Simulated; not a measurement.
Starting structure for the (32-53) surface of hcp Ti in its 1x1 cell, outermost plane spacing 0.09 Å in the ideal cut.

```xyz
40
Lattice="5.5020 0.0000 0.0000 0.0087 11.5715 0.0000 0.0000 0.0000 26.5000" Properties=species:S:1:pos:R:3 pbc="T T T"
Ti     4.9156     4.5724     8.0137
Ti     5.3123     9.6116     8.1048
Ti     1.7679     0.0930     8.5601
Ti     2.1646     5.1322     8.6512
Ti     4.1309     7.1850     9.1065
Ti     4.5189     0.6527     9.1976
Ti     0.9831     2.7056     9.6529
Ti     1.3798     7.7447     9.7440
Ti     3.3461     9.7976    10.1993
Ti     3.7341     3.2653    10.2904
Ti     0.1984     5.3181    10.7457
Ti     0.5951    10.3573    10.8368
Ti     2.5527     0.8387    11.2921
Ti     2.9494     5.8779    11.3832
Ti     4.9156     7.9307    11.8385
Ti     5.3037     1.3984    11.9295
Ti     1.7679     3.4513    12.3849
Ti     2.1646     8.4904    12.4759
Ti     4.1309    10.5433    12.9313
Ti     4.5189     4.0110    13.0223
Ti     0.9831     6.0638    13.4777
Ti     1.3798    11.1030    13.5687
Ti     3.3374     1.5844    14.0241
Ti     3.7341     6.6235    14.1151
Ti     0.1984     8.6764    14.5705
Ti     0.5864     2.1441    14.6615
Ti     2.5527     4.1970    15.1168
Ti     2.9494     9.2361    15.2079
Ti     4.9156    11.2890    15.6632
Ti     5.3037     4.7567    15.7543
Ti     1.7679     6.8095    16.2096
Ti     2.1559     0.2772    16.3007
Ti     4.1222     2.3301    16.7560
Ti     4.5189     7.3692    16.8471
Ti     0.9831     9.4221    17.3024
Ti     1.3712     2.8898    17.3935
Ti     3.3374     4.9426    17.8488
Ti     3.7341     9.9818    17.9399
Ti     0.1897     0.4632    18.3952
Ti     0.5864     5.5024    18.4863
```

Computed with PBE (plane waves to 420 eV, PAW).

Set-up: 40 atoms, 10.5 Å thick at the start (thin: gaps and levels are the slab's own); mesh 7x4x1; 0.1 eV smearing; dipole correction on; all atoms relaxed; symmetry of the start imposed; no spin, no spin-orbit, no U.

Which atoms move most when this structure relaxes, how far, and what energy is gained?

the energy falls by 1.28 eV. Moves over a fifth of the largest (Å, atoms counted from 1):

```csv
atom,Δx,Δy,Δz
Ti1,-0.04,-0.20,0.25
Ti40,0.04,0.20,-0.25
Ti2,-0.10,0.14,0.20
Ti39,0.10,-0.14,-0.20
Ti5,0.16,-0.03,0.04
Ti36,-0.16,0.03,-0.04
Ti3,0.05,-0.06,0.14
Ti4,0.02,0.10,0.11
Ti6,0.12,0.05,0.08
Ti35,-0.12,-0.05,-0.08
Ti37,-0.02,-0.10,-0.11
Ti38,-0.05,0.06,-0.14
Ti10,-0.01,-0.06,0.06
Ti31,0.01,0.06,-0.06
Ti7,0.00,0.05,0.06
Ti9,-0.06,0.04,-0.01
Ti12,-0.07,0.01,-0.02
Ti14,-0.01,0.04,-0.07
Ti15,0.03,-0.05,-0.06
Ti26,-0.03,0.05,0.06
Ti27,0.01,-0.04,0.07
Ti29,0.07,-0.01,0.02
Ti32,0.06,-0.04,0.01
Ti34,0.00,-0.05,-0.06
Ti13,-0.01,-0.06,-0.03
Ti28,0.01,0.06,0.03
```

Path of the relaxation:

```json
[
 {"step": "1", "E − E_final (eV)": "1.278", "largest force component (eV/Å)": "1.086"},
 {"step": "2", "E − E_final (eV)": "0.168", "largest force component (eV/Å)": "0.265"},
 {"step": "3", "E − E_final (eV)": "0.042", "largest force component (eV/Å)": "0.100"},
 {"step": "4", "E − E_final (eV)": "0.002", "largest force component (eV/Å)": "0.033"},
 {"step": "5", "E − E_final (eV)": "0.000", "largest force component (eV/Å)": "0.019"}
]
```
